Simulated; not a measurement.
A computed series for ZnF2: response to strain

Take ZnF2 in the rutile structure (space group P4_2/mnm, No. 136; a = 4.7173 Å, c = 3.1285 Å) as the base.

Strains are applied to the cell and any free atomic positions relax.

The values are results of plane-wave PAW DFT at the PBEsol level (unnamed code 420 eV), no spin-orbit coupling, not measurements.

Computed cases, in order: the unstrained base; isotropic strain +0.60 %; isotropic strain +1.20 %; isotropic strain +1.80 %; isotropic strain +2.40 %; isotropic strain +3.00 %.

**Question.** Between which two neighbouring cases does the gap turn between direct and indirect?

**Answer.** Between isotropic strain +0.60 % (3.44 eV, direct at Γ) and isotropic strain +1.20 % (3.42 eV, indirect, R → Γ). The whole series: the unstrained base: 3.45 eV, direct at Γ; isotropic strain +0.60 %: 3.44 eV, direct at Γ; isotropic strain +1.20 %: 3.42 eV, indirect, R → Γ; isotropic strain +1.80 %: 3.39 eV, indirect, R → Γ; isotropic strain +2.40 %: 3.36 eV, indirect, R → Γ; isotropic strain +3.00 %: 3.33 eV, indirect, R → Γ.

No phonon test of stability was made.
